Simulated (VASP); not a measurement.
BAs: energy against strain

BAs (zinc blende, F-43m, 13.966 Å³/atom and stress up to 0.01 GPa in the relaxed cell, cube axes along x, y and z) under an equal strain ε along x and y, with z held. PBE in VASP (plane waves, PAW), 600 eV, 12×12×12 Γ-centred mesh, Gaussian smearing 0.05 eV; ions are relaxed, or left where forces stay under 0.02 eV/Å, within the symmetry of each cell.

Here s stands for strain and y for E less E0.

```csv
strain (%),E less E0 (meV/atom)
-3.00,?
-1.50,6.79
-1.00,3.00
-0.50,0.75
0.00,0.00
0.50,0.69
1.00,2.78
1.50,6.21
```

**Question.** Fit y against s with a parabola, and predict the withheld value at s = -3.00.

**Answer.** Least squares gives y = -0.001 - 0.1600·s + 2.8895·s². Residuals (row less fit): 0.050, -0.049, -0.051, 0.001, 0.049, 0.051, -0.050; standard error 0.061 (degrees of freedom: 4). Twice the quadratic coefficient over the volume, 2 × 2.8895 meV × 10⁴ × 0.1602 / 13.966 Å³, is the elastic constants 2(C11 + C12) = 663 ± 6 GPa (± standard error of the fit, which holds the terms cut off). At the withheld row, y = -0.001 - 0.1600 × (-3.0) + 2.8895 × (-3.0)² = 26.485 meV/atom. The calculation gives 27.99 meV/atom, 1.505 meV/atom above the prediction (5.4 % of the calculated value). The row lies outside the fitted rows, so this is an extrapolation. From the scatter of the fitted rows alone, a prediction at this place has a standard error of 0.234 meV/atom, so the miss is 6.4 times that.

A polynomial of degree 3 through the 12 other runs of the series gives 27.96 there, so most of the miss is curvature that the fit leaves out. Rows are the converged runs of the series near zero and its far end; series whose fitted rows scatter by over a few per cent of the range, as at a crossing or softening among them, aren't shown in this form, nor equations of state whose B0' disagrees with the runs' pressures. Most that stay on the fit to the last digits aren't either.
